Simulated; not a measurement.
Ga vacancy + 1 H in wurtzite GaN (start: the Ga site; 1 H on the vacancy's neighbours; 96-site cell, 2×2×2 shifted sampling). Method: PBE, PAW (plane waves to 420 eV). Total energies of the localised charge states, counted from that of charge 0, and their image corrections (point charge with alignment); the host's valence-band maximum lies at 9.259 eV on the cells' energy zero and its gap is 1.71 eV.

```
charge         moment (μB)  E − E(first) (eV)  correction (eV)
------  ------------------  -----------------  ---------------
0       not spin-polarised              0.000            0.000
−1                     1.0              9.161            0.391
−2      not spin-polarised             18.963            1.116
```

### Question
Derive the transition levels above the valence-band maximum and say which of them are thermodynamic.

### Answer
A level is the Fermi energy at which two charges have equal formation energy: ε(q/q′) = [E(q′) + corr(q′) − E(q) − corr(q)] / (q − q′) − E_VBM.
ε(0/−1) = [(9.161 + 0.391) − (0.000 + 0.000)] / 1 − 9.259 = 0.29 eV
ε(−1/−2) = [(18.963 + 1.116) − (9.161 + 0.391)] / 1 − 9.259 = 1.27 eV
Thermodynamic levels at least 0.1 eV inside the gap: (0/−1) at 0.29 eV; (−1/−2) at 1.27 eV. Corrections reach 1.12 eV, so the outer levels may be off by several tenths of an eV. Charge 0 leaves two holes on the vacancy and was run only without spin polarisation: a triplet wasn't tried, and if it lies lower, (0/−1) moves up. Only the charges listed were compared. At charge +1 the carrier sat in host band states, shallow at most. The geometries come from one start. Flagged in the runs: a host whose relaxation on this sampling wasn't shown to rest.
